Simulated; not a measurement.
The reference is Na2S in the anti-CdI2 type structure (space group P-3m1, No. 164; a = 4.339 Å, c = 4.181 Å).

All numbers come from PBE-D3(BJ) (PAW, scalar-relativistic without spin-orbit coupling).

One change was made to it. Results:

| quantity | base | after |
|---|---|---|
| band gap | 1.34 eV | 0.71 eV |
| smallest direct gap | 1.72 eV | 1.12 eV |
| electron mass (principal values) | 0.20, 0.27, 0.27 mₑ | 0.13, 0.18, 0.18 mₑ |
| shortest interatomic distance | 2.715 Å | 3.046 Å |

Q: Name the change that was made.
(A) Na → Rb
(B) S → Te
(C) Na → Cs

A: B, S → Te. For comparison, the band gap in the other runs: Na → Rb gives 1.61 eV; Na → Cs gives 1.72 eV.

Spin-orbit coupling is missing from the scalar runs, and it is large for Te. Masses are band curvatures over ±0.01 Å⁻¹ around the edge. One number stands for values within 4 % of each other. Swap products start from the parent's structure and symmetry; they can be hypothetical, and stability was not tested. Na2S in this structure type is a model phase that may not exist: on relaxing, its c axis shrank from 6.19 to 4.18 Å, so it keeps the space group of CdI2 but not its well-separated layers. Cs2S stretched markedly along c on relaxing but kept the space group.
